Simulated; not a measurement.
## Point defects in Al2Cu

The reference is a 12-atom supercell of Al2Cu (space group I4/mcm, No. 140; conventional cell a = 6.059 Å, c = 4.874 Å) at its relaxed geometry. The supercell is not the conventional cell: its edges are 7.78, 4.93 and 4.93 Å.

One neutral defect a cell, atoms relaxed at fixed cell.

Calculations: unnamed code, PBE, PAW, cutoff 420 eV, spin-orbit coupling left out, earlier PAW set.

| change | largest displacement of a host atom from its site in the perfect cell | pressure |
|---|---|---|
| perfect supercell | – | 0.0 GPa |
| Mg on a Al site, unshaken start | 0.20 Å | 2.1 GPa |
| H interstitial (started 1.74 Å from the nearest host atom) | ? | ? |
| Li interstitial (started 1.74 Å from the nearest host atom) | 0.91 Å | 9.0 GPa |
| Pt on a Cu site | 0.09 Å | 3.0 GPa |
| Al vacancy | 0.11 Å | -2.3 GPa |

Question: What belongs in the blanks?

Answer: 
- H interstitial (started 1.74 Å from the nearest host atom), largest displacement of a host atom from its site in the perfect cell: 0.31 Å
- H interstitial (started 1.74 Å from the nearest host atom), pressure: 3.1 GPa

In so small a cell the defect repeats every few ångströms: this is an ordered compound, not a dilute defect. The Mg defect started from the unshaken host sites, where this supercell leaves no symmetry (P1) to hold the atoms; the other defects started slightly shaken. The final runs are not spin-polarised.
